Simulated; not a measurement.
Defect migration in zinc-blende AlAs: interstitial As, charge state +1. Level of theory: PBE, PAW (plane waves to 420 eV).

Settings: 64 host sites, the relaxed PBE lattice, one k-point at (0.250, 0.250, 0.250), smearing 0.01 eV, spin-restricted, no image-charge correction. Energies are static. The charge state is imposed; whether it is stable for some Fermi level was not computed. Sites that were not tried may lie lower. The start lies 0.26 eV above the lowest site run (PBE).

Barriers: single points on a 2×2×2 k-point mesh shifted by half a step at the bands' geometries.

The step: several atoms move together, As the farthest; the atom moves 1.22 Å along (0.03, 0.03, -0.21) of the unit cell; the moving atom starts with neighbours Al at 2.57, 2 Al at 2.61; 2 As at 2.56, As at 2.57 Å and ends with Al at 2.33, 2 Al at 3.00; 2 As at 2.49 Å.

Task: What is the computed migration barrier of this step (PBE, PAW)?

Result: 0.11 eV forward and 0.37 eV backward. At the saddle the moving atom has neighbours Al at 2.39, Al at 2.75, Al at 2.85; As at 2.45, As at 2.53, As at 3.01 Å. The program found a first-order saddle point.
